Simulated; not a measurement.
The reference is PbI2 in the CdI2 type structure (space group P-3m1, No. 164).

```yaml
crystal:
  lattice:
    - [4.55992, 0.00000, 0.00000]
    - [-2.27996, 3.94900, 0.00000]
    - [0.00000, 0.00000, 7.05391]
  atoms:
    - { symbol: Pb, position: [0.00000, 0.00000, 0.00000] }
    - { symbol: I, position: [0.33333, 0.66667, 0.26672] }
    - { symbol: I, position: [0.66667, 0.33333, 0.73328] }
```

Calculations: r2SCAN+rVV10, spin-orbit coupling left out.

Carriers are added at fixed cell with a uniform background; the Fermi–Dirac width is that of 300 K.

One change was made to it. Results:

| quantity | base | after |
|---|---|---|
| Fermi level relative to the doped band's edge (positive inside the band; to 0.05 eV) | – | +0.20 eV |
| gap character | direct at A | direct at A |
| gap between the host's bands | 2.58 eV | 2.66 eV |

Question: Name the change that was made.
(A) holes 2.0×10^21 cm⁻³
(B) electrons 1.0×10^21 cm⁻³
(C) electrons 2.0×10^21 cm⁻³

Answer: A, holes 2.0×10^21 cm⁻³. For comparison, the Fermi level from band edge in the other runs: electrons 1.0×10^21 cm⁻³ gives +0.45 eV; electrons 2.0×10^21 cm⁻³ gives +0.60 eV.

Carriers are added with a uniform compensating background; total energy and stress of such cells depend on the potential's zero and are not compared; many-body gap narrowing is missing at this level. Spin-orbit coupling, missing from the scalar runs, can matter with I and Pb. Stability against distortions was not tested.
